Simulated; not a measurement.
**Step by step: energy of the reaction between neutral defects in SiC (4H, P6₃mc)**

This concerns the energy of the reaction between neutral defects in SiC (4H, P6₃mc). Reaction: cell B + Si (diamond) → cell A. A negative value means that the right-hand side lies lower.

A: a supercell of 72 sites of SiC (4H, P6₃mc) with Cu off the lattice sites (3 C at 1.96 Å and 6 Si at 2.29–2.31 Å); an odd number of electrons; spin state with PBE: no moments.

B: a supercell of 72 sites of SiC (4H, P6₃mc) with Cu on a Si site (4 C at 2.01 Å); an odd number of electrons; spin state with PBE: parallel moments, net moment 1.2 μB a cell.

The program with PAW potentials; structures come from PBE relaxations, nuclei static, no net charge. The program runs with its default PAW set. Other levels take these structures. The lattices are those relaxed with PBE, so at other levels the solids can be strained, which adds to the spread. Larger cells are relaxed from a start prepared with the learned potential CHGNet, on a coarser mesh till forces fall under 0.03 eV/Å, which some starts already meet. A dispersion term (D3(BJ), or D4 for r2SCAN) was computed beside these levels and is taken off wherever the name lacks it. Spin states are those reached from the starting moments, not proven ground states. With an odd number of electrons and no moments, cell A has partly filled states shared equally by both spins. Nothing is corrected for band filling or for the size of the cells, so a reaction energy near zero doesn't settle which side lies lower. Cell B has symmetry P3m1 within 0.02 Å and got no random move, so less symmetric positions, which may lie lower, weren't tried.

Total energies of the cells in eV, at zero smearing width. They compare only within one column; the weights balance every element.

```
cell          atoms  weight           PBE           LDA
------------  -----  ------  ------------  ------------
A: SiC:Cu_i      73      +1  -38556.91733  -37229.14630
B: SiC:Cu_Si     72      −1  -37922.14644  -36620.54641
Si (diamond)      2    −1/2   -1271.61962   -1217.27963
```

PBE: (-38556.91733) − (-37922.14644) − 1/2 × (-1271.61962) = 1.039 eV.

LDA: (-37229.14630) − (-36620.54641) − 1/2 × (-1217.27963) = 0.040 eV.

What follows from the PBE value: Per mole of the reaction as written, 1.039 eV × 96.485 = 100.2 kJ.
